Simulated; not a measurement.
For CdS (model structure, started from the PtS type, P4₂/mmc, No. 131, 4 atoms in the cell), PBEsol (plane waves, PAW) gives:

lattice parameter a: 3.821 Å
lattice parameter c: 6.935 Å
enthalpy of formation: -0.305 eV/atom

**Question.** What does PBE-D3(BJ) (plane waves, PAW) give for the same quantities?

**Answer.** 
- lattice constant a: 3.825 Å (rises by 0.1 %)
- lattice parameter c: 7.001 Å (goes up by 1.0 %)
- formation enthalpy: -0.318 eV/atom (moves by -0.013 eV/atom)

Changes are worked out from the printed values.

Unless a cell is named, each level is at its own relaxed cell (PBEsol 25.31, PBE-D3(BJ) 25.61 Å³/atom).

The program's density-functional and Hartree–Fock values are scalar-relativistic unless marked +SOC, with PAW data made under PBE.

A model structure was made by putting elements into a prototype or built by hand; it is no filed structure, need not be a known phase, and can be a saddle point held by its symmetry.
